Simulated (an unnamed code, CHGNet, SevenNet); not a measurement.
# MgCl2 (R-3m, No. 166): lattice parameter c by level of theory

No measured value is used here.

| level (code) | value (Å) |
|---|---|
| CHGNet 0.3.0 | 19.068 |
| CHGNet-r²SCAN | 18.335 |
| SevenNet-0 | 21.970 |
| LDA (unnamed code) | 17.107 |
| PBE-D3(BJ) (unnamed code) | 17.602 |
| r²SCAN+rVV10 (unnamed code) | 17.517 |

CHGNet 0.3.0, CHGNet-r²SCAN, SevenNet-0, PBE-D3(BJ): the relaxation could not lower the start's symmetry, so the cell can be a saddle point above a distorted one. MgCl2 is layered, and c depends on the weak dispersion forces between the layers, which plain PBE training data lack. SevenNet-0: the layers themselves stay intact, but the gap between them is far wider than in the first-principles cells. SevenNet-0: the cell moved over 20 % in volume from its start. Cutoffs differ between the levels. The unnamed code's density-functional and Hartree–Fock values are scalar-relativistic unless marked +SOC, with PAW data made under PBE.

Machine-learned potentials (CHGNet 0.3.0, CHGNet-r²SCAN, SevenNet-0) are trained on DFT data: a solid inside that data is no test of them.

The unnamed code is a first-principles code.
